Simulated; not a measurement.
Ga vacancy + O on the N site + O on the N site in wurtzite GaN (start: the Ga site; N 1.97 Å away; N 1.98 Å away, along c; 96-site cell, 2×2×2 shifted sampling). All values below come from PBE, PAW (plane waves to 420 eV). Total energies of the localised charge states, counted from that of charge 0, and their image corrections (point charge with alignment); the host's valence-band maximum lies at 9.259 eV on the cells' energy zero and its gap is 1.71 eV.

| charge | moment (μB) | E − E(first) (eV) | correction (eV) |
|---|---|---|---|
| 0 | 1.0 | 0.000 | 0.024 |
| −1 | 0.0 | 9.810 | 0.423 |

### Question
Derive the transition levels above the valence-band maximum and say which of them are thermodynamic.

### Answer
A level is the Fermi energy at which two charges have equal formation energy: ε(q/q′) = [E(q′) + corr(q′) − E(q) − corr(q)] / (q − q′) − E_VBM.
ε(0/−1) = [(9.810 + 0.423) − (0.000 + 0.024)] / 1 − 9.259 = 0.95 eV
Thermodynamic levels at least 0.1 eV inside the gap: (0/−1) at 0.95 eV. They hold to tenths of an eV in this cell. Charges with a result: +1, 0, −1. Others weren't obtained, and one of them could lie lower, also by skipping a charge. Charge +1 has its level within 0.1 eV of a band edge or past it. The geometries come from one start. Flagged in the runs: a host whose relaxation on this sampling wasn't shown to rest, a strain field that reaches the edge of the cell.
